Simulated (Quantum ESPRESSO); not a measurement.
# Parameter sweep on Na2Se (Fm-3m, 3 atoms in the cell)

```
Na2Se
1.0
    0.00000     3.40450     3.40450
    3.40450     0.00000     3.40450
    3.40450     3.40450     0.00000
Na Se
2 1
Cartesian
  1.70225   1.70225   1.70225
  5.10675   5.10675   5.10675
  0.00000   0.00000   0.00000
```

Base run A: PBEsol, GBRV 1.5 ultrasoft (PBESOL) pseudopotentials (Quantum ESPRESSO 7.5), self-consistent single point.

Its settings: ecutwfc = 40 Ry; ecutrho = 200 Ry; occupations = smearing; smearing = marzari-vanderbilt; degauss = 0.0073499 Ry; potentials = {Na: na_pbesol_v1.5.uspp.F.UPF, Se: se_pbesol_v1.uspp.F.UPF}; K_POINTS = automatic 8 8 8 0 0 0; conv_thr = 1e-09 Ry; mixing_beta = 0.3.

The starting cell comes from a database of published, mostly measured structures (it also holds non-ambient and calculated ones), without a prior relaxation at this level.

ΔF is the free energy per atom less that of run A. 

Runs:
- B: lattice scaled by 0.97
- C: lattice scaled by 0.97; ecutwfc: 40 Ry → 24 Ry; ecutrho: 200 Ry → 120 Ry
- D: lattice scaled by 0.985
- E: lattice scaled by 0.985; ecutwfc: 40 Ry → 24 Ry; ecutrho: 200 Ry → 120 Ry
- F: lattice scaled by 1.015
- G: lattice scaled by 1.015; ecutwfc: 40 Ry → 24 Ry; ecutrho: 200 Ry → 120 Ry
- H: lattice scaled by 1.03
- I: lattice scaled by 1.03; ecutwfc: 40 Ry → 24 Ry; ecutrho: 200 Ry → 120 Ry

| run | ΔF (meV/atom) | pressure (GPa) | gap on the mesh (eV) |
|---|---|---|---|
| A | 0.00 | -0.32 | 1.952 |
| B | 13.2 | 2.35 | 2.204 |
| C | 817.1 | -29.69 | 2.202 |
| D | 1.97 | 0.88 | 2.074 |
| E | 811.4 | -29.88 | 2.073 |
| F | 6.0 | -1.28 | 1.839 |
| G | 811.3 | -29.24 | 1.841 |
| H | 19.0 | -2.05 | 1.734 |
| I | 830.6 | -28.97 | 1.738 |

Run D against A: The free energy rises by 2.0 meV/atom, the pressure goes from -0.32 to 0.88 GPa and the gap on the mesh goes from 1.952 to 2.074 eV.

Run G against A: The free energy goes up by 811 meV/atom, the pressure goes from -0.32 to -29.24 GPa and the gap on the mesh goes from 1.952 to 1.841 eV. Nearly all of the change in energy and pressure is an artefact of the too small basis at 24 Ry, not an effect of the strain: run F, with the same cell at 40 Ry, gives 6.0 meV/atom and -1.28 GPa.

Run H against A: The free energy goes up by 19.0 meV/atom, the pressure goes from -0.32 to -2.05 GPa and the gap on the mesh goes from 1.952 to 1.734 eV.
